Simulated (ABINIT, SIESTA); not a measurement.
A SIESTA input for a self-consistent single point of K2S (Fm-3m, 3 atoms in the cell) (DFT, GGA PBE, numerical atomic orbitals TZP, PseudoDojo PBE standard norm-conserving potentials (rewritten from UPF to PSML)):

```
# files in the folder: K.psml S.psml (PseudoDojo PBE standard)
SystemName  K2S
SystemLabel siesta

NumberOfAtoms                3
NumberOfSpecies              2
%block ChemicalSpeciesLabel
  1 19 K
  2 16 S
%endblock ChemicalSpeciesLabel
LatticeConstant              1.0 Ang
%block LatticeVectors
     0.000000000    3.736492000    3.736492000
     3.736492000    0.000000000    3.736492000
     3.736492000    3.736492000    0.000000000
%endblock LatticeVectors
AtomicCoordinatesFormat      Ang
%block AtomicCoordinatesAndAtomicSpecies
     1.868246000    1.868246000    1.868246000  1
     5.604738000    5.604738000    5.604738000  1
     0.000000000    0.000000000    0.000000000  2
%endblock AtomicCoordinatesAndAtomicSpecies

XC.functional                GGA
XC.authors                   PBE
PAO.BasisSize                TZP
PAO.EnergyShift              0.01 Ry
MeshCutoff                   400 Ry
%block kgrid.MonkhorstPack
    6   0   0  0.0
    0   6   0  0.0
    0   0   6  0.0
%endblock kgrid.MonkhorstPack
OccupationFunction           FD
ElectronicTemperature        0.05 eV

MaxSCFIterations             150
SCF.Mixer.Method             Pulay
SCF.Mixer.Weight             0.2
SCF.Mixer.History            6
SCF.DM.Tolerance             1.0E-04
Diag.ParallelOverK           true
WriteForces                  true
```

Give the ABINIT input for the same structure, mesh, smearing and functional.

This is the input that was run; spellings and numerical settings could be chosen otherwise.

```
# K2S, JTH v2.0 PBE PAW
pp_dirpath "./"
pseudos "K.GGA_PBE-JTH.xml, S.GGA_PBE-JTH.xml"
acell 3*1.0 Angstrom
rprim
         0.0000000000    3.7364920000    3.7364920000
         3.7364920000    0.0000000000    3.7364920000
         3.7364920000    3.7364920000    0.0000000000
natom 3
ntypat 2
znucl 19 16
typat 1 1 2
xcart
         3.5304732734    3.5304732734    3.5304732734
        10.5914198203   10.5914198203   10.5914198203
         0.0000000000    0.0000000000    0.0000000000
ecut 21
pawecutdg 42
pawxcdev 0
occopt 3
tsmear 0.00183747
nband 17
kptopt 1
ngkpt 6 6 6
nshiftk 1
shiftk 0 0 0
nstep 100
toldfe 1.0e-09
prtwf 0
prtden 0
enunit 2
```

Basis, cutoffs, solver keys and any potentials are the target program's own. This input uses DFT, PBE, plane waves, PAW (JTH v2.0 PBE PAW). Both were run: pressure -0.20 GPa in SIESTA and -0.03 in ABINIT; gap on the mesh 2.020 eV in SIESTA and 2.310 in ABINIT.

On ABINIT: the starting cell has typed, rounded lattice constants, without a prior relaxation at this level. Its lattice was rescaled by a random factor within 2.5 % of one.

On SIESTA: the starting cell has typed, rounded lattice constants, without a prior relaxation at this level. Its lattice was rescaled by a random factor within 2.5 % of one. Values carry the incompleteness of an atom-centred basis. Here the gap comes out lower than with plane waves.
